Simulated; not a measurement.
R-3m Co7W6 (μ phase), pressure series

Consider Co7W6 (space group R-3m, No. 166; a = 4.697 Å, c = 25.295 Å (hexagonal axes); non-magnetic; the μ phase).

Cell and atoms are relaxed at each pressure.

Calculations: PBEsol (plane waves to 420 eV, PAW, spin-orbit coupling left out).

```csv
pressure (GPa),volume per atom (Å³/atom)
0,12.393
0.3,12.382
0.7,12.367
1.5,12.336
3,?
5,12.206
```

Task: Fit the third-order Birch–Murnaghan form P(V) = (3B₀/2)[(V₀/V)^(7/3) − (V₀/V)^(5/3)]·[1 + (3/4)(B₀′ − 4)((V₀/V)^(2/3) − 1)] (squares taken in P) to the rows shown and predict the withheld row.

Result: Least squares on the printed values gives V₀ = 12.393 Å³/atom, B₀ = 324 GPa, B₀′ = 1.9; this predicts 12.280 Å³/atom, and the run gives 12.279 Å³/atom, in agreement. B₀′ is only loosely fixed by so short a pressure range and rounded volumes.

The magnetic state is the one reached from the starting moments; the real material's order can differ, and small cells can't hold many antiferromagnetic ones. Load acts through the strain it causes; cell and atoms are relaxed under it. Stability against distortions was not tested. Competing high-pressure phases were not computed. The moments set at the start vanished in the relaxation at zero pressure, and the runs under pressure started without moments.

The program is a first-principles code.
